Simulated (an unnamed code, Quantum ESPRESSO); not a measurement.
A Quantum ESPRESSO input for a self-consistent single point of SiSnPt5 (P1, 7 atoms in the cell) (DFT, LDA (PZ), plane waves, GBRV 1.5 ultrasoft (LDA) pseudopotentials):

```fortran
&control
    calculation = 'scf'
    prefix = 'SiSnPt5'
    outdir = './tmp/'
    pseudo_dir = './'
    tprnfor = .true.
    tstress = .true.
/
&system
    ibrav = 0
    nat = 7
    ntyp = 3
    ecutwfc = 40
    ecutrho = 320
    occupations = 'smearing'
    smearing = 'fermi-dirac'
    degauss = 0.0036749
/
&electrons
    conv_thr = 1.0d-9
    mixing_beta = 0.4
/
ATOMIC_SPECIES
Si    28.0850  si_lda_v1.uspp.F.UPF
Sn   118.7100  sn_lda_v1.4.uspp.F.UPF
Pt   195.0840  pt_lda_v1.4.uspp.F.UPF
ATOMIC_POSITIONS crystal
Si   -0.00621300    0.01229300    0.49305100
Sn    0.49723700    0.49892100    0.00046300
Pt    0.00890900    0.50013400    0.30124300
Pt   -0.00175100    0.50675100    0.70530600
Pt    0.50151300   -0.00129800    0.28708200
Pt    0.49865100   -0.01595800    0.70278600
Pt    0.00165400   -0.00084300    0.01007000
K_POINTS automatic
5 5 3  0 0 0
CELL_PARAMETERS angstrom
   4.04671800     0.00000000     0.00000000
   0.00000000     4.04671800     0.00000000
   0.00000000     0.00000000     7.15583000
```

Problem. Translate this input to the unnamed code.

Solution. One input that does it (others would too):

Unnamed-code input:
```yaml
crystal:
  lattice:
    - [4.04671800, 0.00000000, 0.00000000]
    - [0.00000000, 4.04671800, 0.00000000]
    - [0.00000000, 0.00000000, 7.15583000]
  atoms:
    - { symbol: Si, position: [-0.00621300, 0.01229300, 0.49305100] }
    - { symbol: Sn, position: [0.49723700, 0.49892100, 0.00046300] }
    - { symbol: Pt, position: [0.00890900, 0.50013400, 0.30124300] }
    - { symbol: Pt, position: [-0.00175100, 0.50675100, 0.70530600] }
    - { symbol: Pt, position: [0.50151300, -0.00129800, 0.28708200] }
    - { symbol: Pt, position: [0.49865100, -0.01595800, 0.70278600] }
    - { symbol: Pt, position: [0.00165400, -0.00084300, 0.01007000] }
basis:
  ecutwfc: 420.0
kpoints:
  mp_grid:
    grid: [5, 5, 3]
hamiltonian:
  xc: lda
  pseudopotentials:
    paw: { folder: ./paw }
    kind: paw
scf:
  occupations:
    method: fermi_dirac
    width: 0.05
output:
  forces: true
  eigenvalues: true
  stress: true
```

Basis settings and potentials, where a program has them, do not carry over. This input uses DFT, LDA (PW92), plane waves, PAW files made with PBE. LDA parametrisations can differ slightly between programs.

The starting cell comes from a database of computed structures (which also holds hypothetical and non-ambient phases and stackings), without a prior relaxation at this level. Its lattice was rescaled by a random factor within 2.5 % of one. For this run, on top of that: atoms moved at random.
